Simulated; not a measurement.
Start from a 10-atom supercell of CsPbCl$_{3}$ in the cubic perovskite structure (space group Pm-3m, No. 221; a = 5.6188 Å) at its relaxed geometry.

Computed with Kohn–Sham DFT with the PBEsol functional, run with PAW and 420 eV plane waves, no spin-orbit coupling.

Before the change:

| Quantity | Value |
|---|---|
| Mean distance from the defect site to its nearest host atoms | 2.81 Å |

Perturbation: a neutral Pb vacancy, atoms relaxed at fixed cell, starting from a slightly rattled geometry.

### Question
What does the calculation give for the largest displacement of a host atom from its site in the perfect cell and mean distance from the defect site to its nearest host atoms after the change?

### Answer
The largest displacement of a host atom from its site in the perfect cell is 0.60 Å; the mean distance from the defect site to its nearest host atoms grows by 0.32 Å, from 2.81 Å to 3.13 Å.

The magnetic state is the one reached from the starting moments; the real material's order can differ, and small cells can't hold many antiferromagnetic ones. In so small a cell the defect repeats every few ångströms: this is an ordered compound, not a dilute defect. Starting moments died away, wholly or in part, for Pb vacancy; another magnetic solution may exist. Many cubic perovskites are stable only at high temperature; tilts and polar distortions were not tested. The defect cell is spin-polarised and ends with 0.0 μB. This is not the structure that CsPbCl3 has at room temperature and ambient pressure.
